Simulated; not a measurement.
Consider a (111) superlattice of 2 double layers of BeTe and 10 of HgS (both in the zinc blende type), in-plane lattice that of HgS; the cell holds Be2Te2Hg10S10 (HgS held in this type, which need not be the stable form).

The numbers are results of PBE (plane waves to 420 eV, PAW), not measurements. Spin–orbit coupling is left out; with elements this heavy it can move edges by tenths of an eV. Its k-point mesh 9×9×1, Fermi–Dirac width 0.01 eV.

Question: Predict its period and gap.

Answer: The period is 41.17 Å. The in-plane lattice vector is 4.237 Å and the strain of bulk BeTe held on this lattice, in plane and along the normal is +5.79 %, then -2.05 %. The PBE gap of the superlattice over the sampled k-points is 0.11 eV. Both edges lie at the mesh point next to Γ, not at Γ itself, so this is an upper bound: between the mesh points the gap may be smaller or closed.
